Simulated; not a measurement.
The reference is BN in the zinc blende structure (space group F-43m, No. 216; a = 3.6057 Å). Axes: x, y, z lie along the cube axes.

Level of theory: PBEsol, scalar-relativistic without spin-orbit coupling.

Strains are applied to the cell and any free atomic positions relax; under biaxial strain the out-of-plane vector relaxes too.

One change was made to it. Results:

The volume per atom drops by 0.05 Å³ (5.86 Å³ → 5.81 Å³); the energy grows by 0.7 meV/atom; the pressure (mean of the normal stresses, compression positive) goes from zero to 30.3 kbar.

Which change produced these results?
A. biaxial strain +0.83 %, plane normal [111], relaxed out of plane
B. biaxial strain +0.42 %, plane normal [111], relaxed out of plane
C. biaxial strain −0.42 %, plane normal [111], relaxed out of plane
D. biaxial strain +1.67 %, plane normal [111], relaxed out of plane
E. biaxial strain −1.25 %, plane normal [111], relaxed out of plane

C, biaxial strain −0.42 %, plane normal [111], relaxed out of plane. For comparison, the pressure in the other runs: biaxial strain +0.42 %, plane normal [111], relaxed out of plane gives -29.1 kbar; biaxial strain −1.25 %, plane normal [111], relaxed out of plane gives 93.7 kbar; biaxial strain +1.67 %, plane normal [111], relaxed out of plane gives -109.3 kbar; biaxial strain +0.83 %, plane normal [111], relaxed out of plane gives -56.5 kbar.

No phonon test of stability was made.
